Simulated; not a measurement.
Start of a relaxation of (In,Cd)(Sb,Te) alloy cell CdIn3Sb3Te (zinc blende start), prepared with a machine-learned potential:

```
CELL_PARAMETERS angstrom
     -6.62734     6.62755     6.62752
      6.62791    -6.62761     6.62814
      6.62764     6.62790    -6.62758
ATOMIC_POSITIONS crystal
  In 0.99739 0.25104 0.75045
  In 0.99797 0.49853 0.49822
  In 0.00358 0.74572 0.24659
  In 0.24912 0.99945 0.75140
  In 0.00378 0.00275 0.00278
  Cd 0.24794 0.25025 0.49664
  Cd 0.25082 0.49896 0.25101
  In 0.50029 0.75129 0.74643
  In 0.24576 0.74595 0.99677
  Cd 0.50397 0.00025 0.50494
  In 0.49745 0.25416 0.25112
  Cd 0.75241 0.49887 0.74998
  In 0.49240 0.49452 0.99619
  In 0.74687 0.74831 0.50517
  In 0.75527 0.00789 0.25171
  In 0.75259 0.25153 0.99803
  Sb 0.25078 0.49982 0.00080
  Sb 0.25030 0.75018 0.75019
  Te 0.25233 0.00244 0.50018
  Sb 0.50014 0.25030 0.00044
  Sb 0.25024 0.25024 0.25078
  Te 0.49987 0.49810 0.74750
  Sb 0.49948 0.75050 0.49965
  Sb 0.74943 0.99943 0.00001
  Te 0.49940 0.00003 0.25236
  Sb 0.74935 0.24983 0.74918
  Sb 0.75062 0.50016 0.50115
  Sb 0.99805 0.74868 0.99911
  Te 0.75004 0.74966 0.25060
  Sb 0.00049 0.00068 0.75037
  Sb 0.00124 0.24956 0.49981
  Sb 0.00064 0.50092 0.25043
```

Calculation: PBE (plane waves to 420 eV, PAW). Spin–orbit coupling is left out. Its k-point mesh 3×3×3, Fermi–Dirac width 0.01 eV.

Held fixed: nothing of the cell; free forces relaxed under 0.03 eV/Å.

Question: What does it relax into, and how much energy is released?

Answer: The energy falls by 0.185 eV, and the end has space group P1.

```
CELL_PARAMETERS angstrom
     -6.65163     6.63860     6.64633
      6.65112    -6.64231     6.64953
      6.65360     6.64428    -6.65004
ATOMIC_POSITIONS crystal
  In 0.99473 0.25394 0.75207
  In 0.99201 0.49568 0.49503
  In 0.00439 0.74077 0.24430
  In 0.24695 0.99766 0.75411
  In 0.00985 0.00587 0.00581
  Cd 0.24309 0.24724 0.49326
  Cd 0.25112 0.49367 0.24979
  In 0.50180 0.75585 0.74528
  In 0.24279 0.74379 0.99144
  Cd 0.51113 0.99869 0.51283
  In 0.49728 0.25833 0.24674
  Cd 0.75764 0.50190 0.75395
  In 0.48539 0.49144 0.99283
  In 0.74674 0.74710 0.51103
  In 0.75932 0.01422 0.25193
  In 0.75652 0.25372 0.99856
  Sb 0.24675 0.50170 0.00423
  Sb 0.24813 0.74623 0.74505
  Te 0.24982 0.99811 0.50164
  Sb 0.50346 0.24887 0.99571
  Sb 0.25221 0.25114 0.25405
  Te 0.50114 0.50194 0.75070
  Sb 0.49358 0.74308 0.49174
  Sb 0.75319 0.00052 0.99792
  Te 0.49933 0.00018 0.24930
  Sb 0.74715 0.25338 0.74970
  Sb 0.74795 0.49730 0.50210
  Sb 0.99965 0.75280 0.99954
  Te 0.74886 0.75122 0.25018
  Sb 0.99938 0.00331 0.75021
  Sb 0.00381 0.25365 0.50670
  Sb 0.00484 0.49669 0.25227
```
